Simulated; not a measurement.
Band offsets of GaP less Ge at a (110) junction, GaP in the zinc blende and Ge in the diamond type, both strained to the lattice of GaAs in the plane, plain interfaces, from a 7/7 superlattice relaxed at PBE. Every level ran on that geometry; hybrids on coarser meshes.

Levels used, each named beside its values: PBE (plane waves to 420 eV, PAW); HSE06 (plane waves to 420 eV, PAW); HSE06 with spin-orbit coupling (plane waves to 420 eV, PAW). Geometries and values that name no level are of the first. Values not marked SOC have no spin–orbit coupling; PBE gaps are too small against experiment. Its k-point mesh 8×6×1, Fermi–Dirac width 0.01 eV. HSE06 ran on meshes of its own (5×4×5, 4×3×1, 4×3×4, 4×3×5); its edges and gaps are taken over the mesh and over extra points off it, mostly where PBE has its edges.

```tsv
level	valence offset (eV)	conduction offset (eV)	alignment
HSE06	-0.82	+0.44	type I
HSE06+SOC	-0.90	+0.43	type I
```

Problem. Why is there no PBE row?

Solution. PBE closes the gap, or all but closes it, in a layer or in the superlattice, so band counts don't tell its edges and its line-up can't be trusted.
